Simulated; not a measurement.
# Parameter sweep on a (111) slab of Te2Pt (cut from a parent of space group no. 164; 18 atoms in the cell)

```yaml
crystal:
  lattice:
    - [6.87848, 0.00000, 0.00000]
    - [3.43924, 5.73098, 0.00000]
    - [0.00000, 0.00000, 26.91600]
  atoms:
    - { symbol: Te, position: [0.01321, 0.76482, 0.33260] }
    - { symbol: Te, position: [0.56729, 0.32333, 0.29722] }
    - { symbol: Te, position: [0.57323, 0.64478, 0.40313] }
    - { symbol: Te, position: [0.12731, 0.20329, 0.36774] }
    - { symbol: Te, position: [0.13325, 0.52473, 0.47364] }
    - { symbol: Te, position: [0.68733, 0.08324, 0.43826] }
    - { symbol: Te, position: [0.69327, 0.40469, 0.54417] }
    - { symbol: Te, position: [0.24735, 0.96320, 0.50879] }
    - { symbol: Te, position: [0.25330, 0.28464, 0.61469] }
    - { symbol: Te, position: [0.80738, 0.84315, 0.57931] }
    - { symbol: Te, position: [0.81332, 0.16459, 0.68521] }
    - { symbol: Te, position: [0.36740, 0.72310, 0.64983] }
    - { symbol: Pt, position: [0.57026, 0.98406, 0.35018] }
    - { symbol: Pt, position: [0.13028, 0.86401, 0.42069] }
    - { symbol: Pt, position: [0.69030, 0.74396, 0.49122] }
    - { symbol: Pt, position: [0.25033, 0.62392, 0.56174] }
    - { symbol: Pt, position: [0.81035, 0.50387, 0.63226] }
    - { symbol: Pt, position: [0.37037, 0.38383, 0.70278] }
```

Base run A: the program with PBE, PAW files, self-consistent single point.

Its settings: kpoints.mp_grid.grid = 3 3 1; hamiltonian.xc = pbe; hamiltonian.pseudopotentials = {kind: paw} (the program's default PAW files); scf.occupations.method = fermi_dirac; scf.occupations.width = 0.1 eV.

The starting cell comes from a database of computed structures (which also holds hypothetical and non-ambient phases and stackings), without a prior relaxation at this level. The slab is cut from that crystal, and its faces are unrelaxed. Its lattice was rescaled in the plane by a random factor within 2.5 % of one. Spin polarisation is off. The two faces of this cut differ, and no dipole correction was used. In the base run, forces exceed 1 eV/Å.

```csv
run,change,largest force (eV/Å)
A,base,1.622
B,hamiltonian.xc: pbe → lda [LDA (PW92)],2.406
C,hamiltonian.xc: pbe → pbesol [PBEsol],2.103
D,hamiltonian.xc: pbe → rpbe [RPBE],1.369
E,hamiltonian.xc: pbe → revpbe [revPBE],1.436
F,hamiltonian.xc: pbe → blyp [BLYP],1.382
G,hamiltonian.xc: pbe → r2scan [r2SCAN],2.069
```

Run E against A: The largest force goes from 1.622 to 1.436 eV/Å.

Run C against A: The largest force goes from 1.622 to 2.103 eV/Å.

Keys are those of the program.
